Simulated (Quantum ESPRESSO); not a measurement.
Output of a Quantum ESPRESSO run (abridged):

```
     Message from routine setup:
     using ibrav=0 with symmetry is DISCOURAGED, use correct ibrav instead
     G-vector sticks info
     --------------------
     sticks:   dense  smooth     PW     G-vecs:    dense   smooth      PW
     Sum        2867    1429    435               178655    63115   10499

     bravais-lattice index     =            0
     lattice parameter (alat)  =      10.8010  a.u.
     unit-cell volume          =    1322.1098 (a.u.)^3
     number of atoms/cell      =           10
     number of atomic types    =            2
     number of electrons       =       146.00
     number of Kohn-Sham states=           88
     kinetic-energy cutoff     =      50.0000  Ry
     charge density cutoff     =     400.0000  Ry
     scf convergence threshold =      1.0E-10
     mixing beta               =       0.5000
     number of iterations used =            8  plain     mixing
     Exchange-correlation= PBESOL
                           (   1   4  10   8   0   0   0)

     crystal axes: (cart. coord. in units of alat)
               a(1) = (   0.424537  -0.905411   0.000000 )
               a(2) = (   0.424537   0.905411   0.000000 )
               a(3) = (   0.000000   0.000000   1.364852 )

     reciprocal axes: (cart. coord. in units 2 pi/alat)
               b(1) = (  1.177754 -0.552236  0.000000 )
               b(2) = (  1.177754  0.552236 -0.000000 )
               b(3) = ( -0.000000  0.000000  0.732680 )

     ./La.GGA-PBE-paw-v1.0.UPF
     Pseudo is Projector augmented-wave + core cor, Zval = 11.0
     Shape of augmentation charge: BESSEL
     Using radial grid of 1101 points,  8 beta functions with:
     Q(r) pseudized with 0 coefficients

     ./Co_pbe_v1.2.uspp.F.UPF
     Pseudo is Ultrasoft + core correction, Zval = 17.0
     Using radial grid of  863 points,  6 beta functions with:
     Q(r) pseudized with  8 coefficients,  rinner =    1.200   1.200   1.200
   [... lines left out ...]
         3        La     tau(   3) = (   0.4245370   0.6265441   0.8093571  )
         4        La     tau(   4) = (   0.4245370   0.2788665   0.1269312  )
         5        Co     tau(   5) = (   0.6368055  -0.1593523   0.3412130  )
         6        Co     tau(   6) = (   0.6368055   0.1593523   1.0236389  )
         7        Co     tau(   7) = (   0.2122685   0.1593523   1.0236389  )
         8        Co     tau(   8) = (   0.2122685  -0.1593523   0.3412130  )
         9        Co     tau(   9) = (   0.0000000   0.0000000   0.0000000  )
        10        Co     tau(  10) = (   0.4245370   0.0000000   0.6824259  )

     number of k points=    14  Fermi-Dirac smearing, width (Ry)=  0.0073
                       cart. coord. in units 2pi/alat
        k(    1) = (   0.0000000   0.0000000   0.0000000), wk =   0.0208333
        k(    2) = (   0.0000000   0.0000000   0.2442268), wk =   0.0416667
        k(    3) = (   0.2944384   0.1380589   0.0000000), wk =   0.0833333
   [... 11 lines left out ...]

     Dense  grid:   178655 G-vectors     FFT dimensions: (  72,  72,  96)

     Smooth grid:    63115 G-vectors     FFT dimensions: (  50,  50,  72)

     Initial potential from superposition of free atoms

     starting charge     139.9658, renormalised to     146.0000
     Self-consistent Calculation

     iteration #  1     ecut=    50.00 Ry     beta= 0.50
     Davidson diagonalization with overlap
     ethr =  1.00E-02,  avg # of iterations =  2.4

     total energy              =   -3478.73004424 Ry
     estimated scf accuracy    <     178.22156004 Ry

     total magnetization       =     6.82 Bohr mag/cell
     absolute magnetization    =     8.22 Bohr mag/cell

     iteration #  2     ecut=    50.00 Ry     beta= 0.50
     Davidson diagonalization with overlap
     ethr =  1.00E-02,  avg # of iterations =  9.0

     total energy              =   -3587.93876439 Ry
     estimated scf accuracy    <     454.27623295 Ry

     total magnetization       =     1.13 Bohr mag/cell
     absolute magnetization    =     1.16 Bohr mag/cell

     iteration #  3     ecut=    50.00 Ry     beta= 0.50
     Davidson diagonalization with overlap
     ethr =  1.00E-02,  avg # of iterations =  5.6

     total energy              =   -3600.07620409 Ry
     estimated scf accuracy    <      87.02122873 Ry

   [... lines left out ...]
     ethr =  1.00E-13,  avg # of iterations =  5.6

     total energy              =   -3595.96104602 Ry
     estimated scf accuracy    <          1.5E-10 Ry

     total magnetization       =     4.78 Bohr mag/cell
     absolute magnetization    =     7.99 Bohr mag/cell

     iteration # 30     ecut=    50.00 Ry     beta= 0.50
     Davidson diagonalization with overlap
     ethr =  1.00E-13,  avg # of iterations =  5.1

     Magnetic moment per site  (integrated on atomic sphere of radius R)
     atom   1 (R=0.216)  charge=  8.1307  magn= -0.1420
     atom   2 (R=0.216)  charge=  8.1307  magn= -0.1420
     atom   3 (R=0.216)  charge=  8.1307  magn= -0.1420
     atom   4 (R=0.216)  charge=  8.1307  magn= -0.1420
     atom   5 (R=0.175)  charge= 15.4286  magn=  1.0879
     atom   6 (R=0.175)  charge= 15.4286  magn=  1.0879
     atom   7 (R=0.175)  charge= 15.4286  magn=  1.0879
     atom   8 (R=0.175)  charge= 15.4286  magn=  1.0879
     atom   9 (R=0.175)  charge= 15.4091  magn=  1.0009
     atom  10 (R=0.175)  charge= 15.4091  magn=  1.0009
     End of self-consistent calculation

 ------ SPIN UP ------------

          k = 0.0000 0.0000 0.0000 (  7913 PWs)   bands (ev):

   -80.9680 -80.9664 -80.9413 -80.9413 -80.8497 -80.8480 -44.5287 -44.5028
   -44.3112 -44.3054 -44.2997 -44.2942 -44.1664 -44.1588 -44.1549 -44.1485
   -44.1445 -44.1231 -44.1221 -44.1131 -44.1125 -44.1091 -43.9802 -43.9676
   -17.9648 -17.7874 -17.7219 -17.5615  -2.2132  -2.1425  -1.9787  -1.9190
    -1.9014  -1.7059  -1.6113  -1.4309  -1.2214  -1.1431  -1.0547  -1.0141
     8.5174  10.0615  10.9231  11.0558  11.1220  11.1343  11.1863  11.2823
    11.5252  11.7363  11.8227  11.8827  11.9551  12.1040  12.1284  12.2799
    12.4252  12.4275  12.4968  12.6972  12.7428  12.7504  12.8307  13.1314
    13.2199  13.2285  13.3726  13.3885  13.4485  13.4575  13.4657  13.5224
    13.5470  14.0616  14.2268  14.3294  14.5435  14.8794  15.1468  15.1761
    15.1863  15.4836  15.4868  15.8790  15.9362  16.1140  16.1898  16.5618

          k = 0.0000 0.0000 0.2442 (  7863 PWs)   bands (ev):

   -80.9676 -80.9668 -80.9413 -80.9413 -80.8493 -80.8485 -44.5226 -44.5096
   -44.3097 -44.3068 -44.2981 -44.2953 -44.1664 -44.1646 -44.1476 -44.1457
   -44.1426 -44.1282 -44.1204 -44.1152 -44.1121 -44.1101 -43.9769 -43.9706
   -17.9363 -17.8612 -17.6524 -17.5858  -2.1400  -2.0959  -1.9890  -1.9424
    -1.9406  -1.9086  -1.3815  -1.3653  -1.2342  -1.1552  -1.1413  -1.0554
     8.8793   9.6416  10.9137  10.9547  11.1359  11.1965  11.2790  11.3506
    11.5628  11.6201  11.8663  11.8900  12.1041  12.1829  12.2142  12.2969
    12.4079  12.4488  12.6168  12.6213  12.6576  12.8898  12.9633  12.9715
    13.0863  13.2510  13.2633  13.2984  13.3008  13.4565  13.4617  13.5883
    13.6045  13.7946  13.8859  14.0285  14.7328  14.7778  14.7971  15.0605
    15.2713  15.2901  15.6196  15.8916  16.3734  16.3834  16.4746  16.6248

   [... 12 blocks of this kind left out ...]

 ------ SPIN DOWN ----------

          k = 0.0000 0.0000 0.0000 (  7913 PWs)   bands (ev):

   -79.5483 -79.5360 -79.5309 -79.5185 -79.5097 -79.5097 -43.0820 -43.0339
   -42.9494 -42.9461 -42.9099 -42.8586 -42.8583 -42.8501 -42.8271 -42.8232
   [... lines left out ...]
     the Fermi energy is    14.3895 ev
!    total energy              =   -3595.96104602 Ry
   [... lines left out ...]

     total magnetization       =     4.78 Bohr mag/cell
     absolute magnetization    =     7.99 Bohr mag/cell

     convergence has been achieved in  30 iterations

     Forces acting on atoms (cartesian axes, Ry/au):

     atom    1 type  1   force =     0.00000000   -0.01134375    0.00571619
     atom    2 type  1   force =     0.00000000    0.01134375    0.00571619
     atom    3 type  1   force =     0.00000000    0.01134375   -0.00571619
     atom    4 type  1   force =    -0.00000000   -0.01134375   -0.00571619
     atom    5 type  2   force =     0.00000000    0.00818052    0.00000000
     atom    6 type  2   force =     0.00000000   -0.00818052    0.00000000
     atom    7 type  2   force =     0.00000000   -0.00818052   -0.00000000
     atom    8 type  2   force =     0.00000000    0.00818052   -0.00000000
     atom    9 type  2   force =     0.00000000   -0.00000000    0.00000000
     atom   10 type  2   force =    -0.00000000    0.00000000    0.00000000

     Total force =     0.030218     Total SCF correction =     0.000003

          total   stress  (Ry/bohr**3)                   (kbar)     P=      -62.97
  -0.00044428   0.00000000   0.00000000          -65.36        0.00        0.00
   0.00000000  -0.00039422   0.00000000            0.00      -57.99        0.00
   0.00000000   0.00000000  -0.00044567            0.00        0.00      -65.56

   JOB DONE.
```

Task: Reconstruct the input of this run.

Result: Other spellings and defaults could give the same log, and not every line can be read from it. The input that was run (DFT, PBEsol, plane waves, SSSP 1.1.2 efficiency (PBE) pseudopotentials):

```fortran
&CONTROL
   calculation = 'scf'
   prefix = 'run'
   outdir = './tmp'
   pseudo_dir = './'
   tprnfor = .true.
   tstress = .true.
/
&SYSTEM
   ibrav = 0
   nat = 10
   ntyp = 2
   ecutwfc = 50
   ecutrho = 400
   occupations = 'smearing'
   smearing = 'fermi-dirac'
   degauss = 0.0073499
   nspin = 2
   starting_magnetization(2) = 0.176
   input_dft = 'pbesol'
/
&ELECTRONS
   conv_thr = 1.0d-10
   mixing_beta = 0.5
/
ATOMIC_SPECIES
La   138.9055  La.GGA-PBE-paw-v1.0.UPF
Co    58.9332  Co_pbe_v1.2.uspp.F.UPF
ATOMIC_POSITIONS {crystal}
La    0.8460000000    0.1540000000    0.4070000000
La    0.6540000000    0.3460000000    0.9070000000
La    0.1540000000    0.8460000000    0.5930000000
La    0.3460000000    0.6540000000    0.0930000000
Co    0.8380000000    0.6620000000    0.2500000000
Co    0.6620000000    0.8380000000    0.7500000000
Co    0.1620000000    0.3380000000    0.7500000000
Co    0.3380000000    0.1620000000    0.2500000000
Co    0.0000000000    0.0000000000    0.0000000000
Co    0.5000000000    0.5000000000    0.5000000000
K_POINTS {automatic}
4 4 3  0 0 0
CELL_PARAMETERS {angstrom}
   2.4265000000    -5.1750000000     0.0000000000
   2.4265000000     5.1750000000     0.0000000000
   0.0000000000     0.0000000000     7.8010000000
```

The starting cell comes from a database of published, mostly measured structures (it also holds non-ambient and calculated ones), without a prior relaxation at this level. The magnetic order is the one reached from the typed start; others were not searched systematically. With a pressure of about -6 GPa the cell is away from its equilibrium volume at this level.
